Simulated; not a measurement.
```xyz
16
Lattice="4.0583 0.0000 0.0000 -2.0292 3.5146 0.0000 0.0000 0.0000 26.7305" Properties=species:S:1:pos:R:3 pbc="T T T"
Ge     0.0000     0.0000     0.0097
Ge     0.0000     0.0000     2.4963
Ge     0.0000     2.3431     3.3345
Ge     0.0000     2.3431     5.8436
Ge     0.0000     0.0000     6.6832
Ge     0.0000     0.0000     9.1881
Ge     0.0000     2.3431    10.0276
Ge     0.0000     2.3431    12.5367
Ge     0.0000     0.0000    13.3750
Ge     0.0000     0.0000    15.8616
Ge     0.0000     4.6862    16.6998
Ge     0.0000     4.6862    19.2089
Ge     0.0000     0.0000    20.0484
Ge     0.0000     0.0000    22.5533
Ge     0.0000     4.6862    23.3929
Ge     0.0000     4.6862    25.9020
```

Computed with PBE (plane waves to 420 eV, PAW). Spin–orbit coupling is left out; PBE gaps are too small against experiment. Its k-point mesh 12×12×2, Fermi–Dirac width 0.01 eV.

Problem. This stack holds a planar fault. Which, and at what energy?

Solution. 2 × I1 fault in 2H of Ge (in a parent form that need not be the stable one), layers chhhchhh; about -41 mJ/m² each.
